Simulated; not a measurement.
Consider Zn2SnO4 in the spinel structure (space group Fd-3m, No. 227; a hypothetical normal spinel with all Sn on tetrahedral and all Zn on octahedral sites; the real compound is an inverse spinel).

```cif
data_O8Sn2Zn4
_chemical_formula_sum 'Zn4 Sn2 O8'
_space_group_name_H-M_alt 'P 1'
_space_group_IT_number 1
_cell_length_a 6.10710
_cell_length_b 6.10710
_cell_length_c 6.10710
_cell_angle_alpha 60.000
_cell_angle_beta 60.000
_cell_angle_gamma 60.000
loop_
_space_group_symop_operation_xyz
  'x, y, z'
loop_
_atom_site_label
_atom_site_type_symbol
_atom_site_fract_x
_atom_site_fract_y
_atom_site_fract_z
_atom_site_occupancy
Zn1 Zn 0.62500 0.62500 0.62500 1
Zn2 Zn 0.12500 0.62500 0.62500 1
Zn3 Zn 0.62500 0.12500 0.62500 1
Zn4 Zn 0.62500 0.62500 0.12500 1
Sn1 Sn 0.25000 0.25000 0.25000 1
Sn2 Sn 0.00000 0.00000 0.00000 1
O1 O 0.86750 0.86750 0.86750 1
O2 O 0.39750 0.86750 0.86750 1
O3 O 0.86750 0.39750 0.86750 1
O4 O 0.86750 0.86750 0.39750 1
O5 O 0.38250 0.38250 0.38250 1
O6 O 0.85250 0.38250 0.38250 1
O7 O 0.38250 0.85250 0.38250 1
O8 O 0.38250 0.38250 0.85250 1
```

Calculations: DFT with PBEsol, PAW potentials and a 420 eV plane-wave cutoff, no SOC.

Before the change:

The valence-band top at Γ is 0.00, 0.00, -0.08 eV. The gap character is direct at Γ, the electron mass comes out as 0.17 mₑ (at Γ) and the density comes out as 6.46 g/cm³.

Now apply this change: cell and atoms relaxed at a pressure of 3 GPa.

Task: What does the calculation give for the valence-band top at Γ, mean gap deformation potential ΔEg/Δln V, gap character, electron mass and density after the change?

Result: The valence-band top at Γ (three highest levels, from the VBM) changes from 0.00, 0.00, -0.08 eV to 0.00, 0.00, -0.09 eV; the mean gap deformation potential ΔEg/Δln V amounts to -2.8 eV; the gap character stays direct at Γ; the electron mass goes from 0.17 mₑ (at Γ) to 0.18 mₑ (at Γ); the density goes up by 0.112 g/cm³ (6.46 g/cm³ → 6.58 g/cm³).

Load acts through the strain it causes; cell and atoms are relaxed under it. Masses are band curvatures over ±0.01 Å⁻¹ around the edge. No phonon test of stability was made.
